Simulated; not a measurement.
## Mg2Sn: response to strain

Base system: Mg2Sn (space group Fm-3m, No. 225; relaxed with 0.1 eV smearing).

```xyz
3
Lattice="0.0000 3.4088 3.4088 3.4088 0.0000 3.4088 3.4088 3.4088 0.0000" Properties=species:S:1:pos:R:3 pbc="T T T"
Mg     1.7044     1.7044     1.7044
Mg     5.1132     5.1132     5.1132
Sn     0.0000     0.0000     0.0000
```

Cartesian axes are those of the cell as printed.

Strains are applied to the cell and any free atomic positions relax; under biaxial strain the out-of-plane vector relaxes too.

All numbers come from PBE, scalar-relativistic without spin-orbit coupling.

```tsv
biaxial strain, plane normal [001], relaxed out of plane (%)	out-of-plane strain (%)
0	0.00
0.5	-0.37
1	?
1.5	-1.11
2	-1.49
2.5	-1.86
3	-2.22
```

Fit ε⊥ = −νε + γε² (strains in %) to the rows shown and predict the withheld row.

Least squares on the printed values gives ν = 0.75 (the biaxial Poisson response) and γ = 0.001 (largest residual 0.01 %); this predicts -0.74 %, and the run gives -0.74 %, in agreement.

Stability against distortions was not tested.
